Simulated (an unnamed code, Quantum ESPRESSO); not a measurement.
## Code comparison for HfGeS (P4/nmm, 6 atoms in the cell)

Self-consistent single point.

```yaml
crystal:
  lattice:
    - [3.59489, 0.00000, 0.00000]
    - [0.00000, 3.59489, 0.00000]
    - [0.00000, 0.00000, 7.89409]
  atoms:
    - { symbol: Hf, position: [0.00000, 0.50000, 0.72619] }
    - { symbol: Hf, position: [0.50000, 0.00000, 0.27381] }
    - { symbol: Ge, position: [0.50000, 0.50000, 0.00000] }
    - { symbol: Ge, position: [0.00000, 0.00000, 0.00000] }
    - { symbol: S, position: [0.00000, 0.50000, 0.37986] }
    - { symbol: S, position: [0.50000, 0.00000, 0.62014] }
```

Shared settings, as the unnamed code writes them: kpoints.mp_grid.grid = 6 6 3; scf.occupations.method = fermi_dirac; scf.occupations.width = 0.05 eV. Potentials and cutoffs stand in the table.

```
code                                                                               model  pressure (GPa)  largest force (eV/Å)  cutoff
----------------  ----------------------------------------------------------------------  --------------  --------------------  ------
unnamed                                              LDA (PW92), PAW files made with PBE           -3.95                 0.112  420 eV
Quantum ESPRESSO  LDA (PW92), PseudoDojo standard norm-conserving (LDA) pseudopotentials           -4.91                 0.074   80 Ry
```

Size of the force on each atom (eV/Å): Sizes of forces hide their directions.

```json
[
 {"code": "unnamed code", "Hf1": "0.112", "Hf2": "0.112", "Ge3": "0.000", "Ge4": "0.000", "S5": "0.041", "S6": "0.041"},
 {"code": "Quantum ESPRESSO", "Hf1": "0.074", "Hf2": "0.074", "Ge3": "0.000", "Ge4": "0.000", "S5": "0.028", "S6": "0.028"}
]
```

On the unnamed code's run: spin-orbit coupling is off.

The spread over the programs that give each value: pressure within 0.96 GPa; largest force within 0.038 eV/Å.

The unnamed code's pressure is given at a fixed set of plane waves, as the other plane-wave codes print theirs; with its correction for the finite basis it is -3.90 GPa.

On the base mesh (7 7 4) the same programs gave: the unnamed code pressure -3.96 GPa, largest force 0.170 eV/Å; Quantum ESPRESSO pressure -4.91 GPa, largest force 0.132 eV/Å. The forces are not converged with the k-mesh: the largest force changes more between the two meshes than between the two codes.

The starting cell comes from a database of computed structures (which also holds hypothetical and non-ambient phases and stackings), without a prior relaxation at this level. Its lattice was rescaled by a random factor within 2.5 % of one.

Keys are those of the unnamed code.
